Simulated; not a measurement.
# Response to strain in TiC

Start from TiC in the rock salt structure (space group Fm-3m, No. 225; a = 4.3331 Å; relaxed with 0.1 eV smearing). Axes: x, y, z lie along the cube axes.

Strains are applied to the cell and any free atomic positions relax; under biaxial strain the out-of-plane vector relaxes too.

Method: Kohn–Sham DFT with the PBE functional, run with PAW and 420 eV plane waves, no SOC.

Candidates:
(a) uniaxial strain ε_yy = +5.21 %
(b) isotropic strain +4.47 %
(c) biaxial strain +0.80 %, plane normal [111], relaxed out of plane
(d) uniaxial strain ε_zz = −4.51 %

Notes on the quantities. energy relative to the base: free energy F.

Q: Order them by energy relative to the base, highest first.

A: (b) isotropic strain +4.47 % (+125 meV/atom), (d) uniaxial strain ε_zz = −4.51 % (+39 meV/atom), (a) uniaxial strain ε_yy = +5.21 % (+36 meV/atom), (c) biaxial strain +0.80 %, plane normal [111], relaxed out of plane (+2.1 meV/atom)

Whether these cells are dynamically stable was not tested. The base started in Pnma and relaxed to Fm-3m at this level. All final runs are without spin polarisation.
